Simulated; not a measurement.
Functionals compared on the (110) surface of zinc-blende CuI in its 1x1 cell (cut with top plane Cu + I, bottom plane Cu + I), outermost plane spacing 2.15 Å in the ideal cut, in the program (plane waves, PAW). The structure was relaxed with PBE; the other rows are single points on it, each with its references at the same level. Cutoff 420 eV (500 eV for r2SCAN). Ionisation potential less electron affinity is the bulk band gap; PBE's edges come from a band calculation, the others move with the bulk's levels on the slab's mesh. HSE06 used the coarser mesh 4x3x1.

Slab: 12 atoms, Cu6I6, 10.7 Å thick at the start; k 6x4x1, smearing 0.025 eV, dipole-corrected; all atoms relaxed; held to the start's symmetry, so lower structures may exist; no spin, no spin-orbit, no U. These notes are the PBE run's.

A dash marks a value that is undefined for that row or was read on another mesh.

```
functional  surface energy (J/m²)  ionisation potential (eV)  electron affinity (eV)  gap of the slab on its k-mesh (eV)  highest filled level below the top vacuum level (eV)           rough cost of the single point
----------  ---------------------  -------------------------  ----------------------  ----------------------------------  ----------------------------------------------------  ---------------------------------------
PBE                          0.08                       4.65                    3.55                                1.46                                                  4.67                                        –
LDA                          0.23                       4.92                    4.00                                1.33                                                  4.94            very roughly 2.3 core-minutes
PBEsol                       0.15                       4.69                    3.70                                1.39                                                  4.72  about 2.3 core-minutes (a rough figure)
RPBE                        -0.01                       4.55                    3.32                                1.56                                                  4.57          around 2.3 core-minutes (rough)
r2SCAN                       0.14                       4.83                    3.24                                1.91                                                  4.84                   roughly 5 core-minutes
HSE06                           ?                          ?                       ?                                   –                                                     –                  roughly 27 core-minutes
```

Problem. Some entries are withheld; supply them.

Solution. 
- HSE06, surface energy (J/m²): 0.09
- HSE06, ionisation potential (eV): 5.61
- HSE06, electron affinity (eV): 3.00

The program is a quantum-chemistry and plane-wave code.
